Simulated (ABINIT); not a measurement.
ABINIT run on Te₂Pt (P-3m1, 3 atoms in the cell): self-consistent single point

Level of theory: PBE, norm-conserving pseudopotentials (PseudoDojo nc-sr-05 PBE standard) (plane waves; ABINIT 10.0.3).

Input:

```
# Te2Pt, PseudoDojo nc-sr-05 PBE standard
pp_dirpath "./"
pseudos "Te.upf, Pt.upf"
acell 4.0356385609 4.0356385609 5.4631000000 Angstrom
rprim
         1.0000000000   -0.0000000323    0.0000000000
        -0.4999999721    0.8660254199    0.0000000000
         0.0000000000    0.0000000000    1.0000000000
natom 3
ntypat 2
znucl 52 78
typat 1 1 2
xcart
         2.0178193180    1.1649884397    4.1020232660
         0.0000000751    2.3299770095    1.3610767340
         0.0000000000    0.0000000000    0.0000000000
      Angstrom
ecut 1143 eV
occopt 3
tsmear 0.1 eV
nband 33
kptopt 1
ngkpt 9 9 6
nshiftk 1
shiftk 0 0 0
nstep 60
toldfe 1.0e-09
prtwf 0
prtden 0
prtvol 1
enunit 1
```

The program printed (abridged):

```
 Symmetries : space group P-3 m 1 (#164); Bravais hP (primitive hexag.)

 -outvars: echo values of preprocessed input variables --------
            acell      7.6262516514E+00  7.6262516514E+00  1.0323762837E+01 Bohr
             ecut      4.20044789E+01 Hartree
           enunit           1
              ixc     -101130
         kptrlatt        9    0    0      0    9    0      0    0    6
          kptrlen      6.19425770E+01
            natom           3
            nband          33
            ngfft          48      48      64
             nkpt          62
            nstep          60
             nsym          12
           ntypat           2
           occopt           3
            rprim      1.0000000000E+00 -3.2300000000E-08  0.0000000000E+00
                      -4.9999997210E-01  8.6602541990E-01  0.0000000000E+00
                       0.0000000000E+00  0.0000000000E+00  1.0000000000E+00
          spgroup         164
           toldfe      1.00000000E-09 Hartree
           tsmear      3.67493254E-03 Hartree
            typat      1  1  2
             xred      6.6666666667E-01  3.3333333333E-01  7.5086000000E-01
                       3.3333333333E-01  6.6666666667E-01  2.4914000000E-01
                       0.0000000000E+00  0.0000000000E+00  0.0000000000E+00
            znucl       52.00000   78.00000

== DATASET  1 ==================================================================

 Real(R)+Recip(G) space primitive vectors, cartesian coordinates (Bohr,Bohr^-1):
 R(1)=  7.6262517 -0.0000002  0.0000000  G(1)=  0.1311260  0.0757056  0.0000000
 R(2)= -3.8131256  6.6045278  0.0000000  G(2)=  0.0000000  0.1514113  0.0000000
 R(3)=  0.0000000  0.0000000 10.3237628  G(3)=  0.0000000  0.0000000  0.0968639
 Unit cell volume ucvol=  5.1998512E+02 bohr^3
 Angles (23,13,12)=  9.00000000E+01  9.00000000E+01  1.20000000E+02 degrees

 getcut: wavevector=  0.0000  0.0000  0.0000  ngfft=  48  48  64
         ecut(hartree)=     42.004   => boxcut(ratio)=   2.12485

12 -101130 3 -1 1294                          pspcod,pspxc,lmax,lloc,mmax
     nproj     3     2     2     2

12 -101130 3 -1 1374                          pspcod,pspxc,lmax,lloc,mmax
     nproj     2     2     2     2

   5.00307840E+03                                ecore*ucvol(ha*bohr**3)

 newkpt: prtvol=0 or 1, do not print more k-points.
_setup2: Arith. and geom. avg. npw (full set) are    6760.669    6760.657

--- !BeginCycle
solver: {iscf: 7, nstep: 60, nline: 4, wfoptalg: 0, }
tolerances: {toldfe: 1.00E-09, }
...

     iter   Etot(hartree)      deltaE(h)  residm     vres2
 ETOT  1  -339.75687166766    -3.398E+02 9.752E-01 8.418E+02
 ETOT  2  -339.83941272605    -8.254E-02 1.077E-01 3.661E+03
 ETOT  3  -340.19086772700    -3.515E-01 1.847E-02 1.625E+02
 ETOT  4  -340.20615055862    -1.528E-02 8.802E-03 2.430E+00
 ETOT  5  -340.20624278981    -9.223E-05 4.996E-03 1.529E+00
 ETOT  6  -340.20638712819    -1.443E-04 8.056E-03 7.046E-03
 ETOT  7  -340.20638821013    -1.082E-06 1.460E-03 3.662E-04
 ETOT  8  -340.20638824079    -3.066E-08 2.477E-03 1.523E-04
 ETOT  9  -340.20638825159    -1.080E-08 8.818E-04 2.601E-06
 ETOT 10  -340.20638825171    -1.167E-10 1.636E-03 3.648E-07
 ETOT 11  -340.20638825174    -2.575E-11 5.018E-04 4.278E-09

 At SCF step   11, etot is converged :
  for the second time, diff in etot=  2.575E-11 < toldfe=  1.000E-09

 Cartesian components of stress tensor (hartree/bohr^3)
  sigma(1 1)= -1.04041143E-04  sigma(3 2)=  0.00000000E+00
  sigma(2 2)= -1.04041142E-04  sigma(3 1)=  0.00000000E+00
  sigma(3 3)= -4.51982738E-05  sigma(2 1)=  1.54289377E-12

 ----iterations are completed or convergence reached----

 reduced coordinates (array xred) for    3 atoms
       0.666666666667      0.333333333333      0.750860000000
       0.333333333333      0.666666666667      0.249140000000
       0.000000000000      0.000000000000      0.000000000000
 cartesian forces (eV/Angstrom) at end:
    1      0.00000000000000    -0.00000000000000    -0.28346015340375
    2     -0.00000000000000     0.00000000000000     0.28346015340375
    3     -0.00000000000000    -0.00000000000000    -0.00000000000000
 frms,max,avg= 1.3362440E-01 2.8346015E-01   0.000E+00  0.000E+00  0.000E+00 e/A
 length scales=  7.626251651414  7.626251651414 10.323762836568 bohr
              =  4.035638560900  4.035638560900  5.463100000000 angstroms
 Fermi (or HOMO) energy (eV) =   7.92831   Average Vxc (eV)= -10.98379
 Eigenvalues (   eV  ) for nkpt=  62  k points:
 kpt#   1, nband= 33, wtk=  0.00206, kpt=  0.0000  0.0000  0.0000 (reduced coord)
 -91.33223  -45.50735  -45.50735  -45.43014  -29.58257  -29.58257  -29.57514  -29.57514
 -29.57476  -29.57355  -29.57325  -29.57325  -29.56556  -29.56556   -5.84155   -2.86780
   1.41209    2.31149    2.31149    4.19978    4.19978    5.26457    7.47135    7.47135
   9.11044    9.18654    9.18654   10.97119   12.09549   13.90549   13.90549   17.21876
  17.70644
 prteigrs : prtvol=0 or 1, do not print more k-points.

--- !EnergyTerms
comment             : Components of total free energy in Hartree
kinetic             :  1.51351384103769E+02
hartree             :  8.55597629539955E+01
xc                  : -7.29482103753953E+01
Ewald energy        : -2.02224153117121E+02
psp_core            :  9.62157997235587E+00
local_psp           : -2.60469092803446E+02
non_local_psp       : -5.10962314872006E+01
internal            : -3.40204960753043E+02
'-kT*entropy'       : -1.42749869357493E-03
total_energy        : -3.40206388251737E+02
total_energy_eV     : -9.25748662234220E+03
band_energy         : -3.63239069268632E+01
...

-Cartesian components of stress tensor (GPa)         [Pressure=  2.4839E+00 GPa]
- sigma(1 1)= -3.06099560E+00  sigma(3 2)=  0.00000000E+00
- sigma(2 2)= -3.06099556E+00  sigma(3 1)=  0.00000000E+00
- sigma(3 3)= -1.32977890E+00  sigma(2 1)=  4.53934944E-08

 Calculation completed.
```

The run converged in 11 iterations.

The starting cell comes from a database of computed structures (which also holds hypothetical and non-ambient phases and stackings), without a prior relaxation at this level. Its lattice was rescaled by a random factor within 2.5 % of one. Spin polarisation is off.

Cost on one core of a shared machine: roughly 20 min.
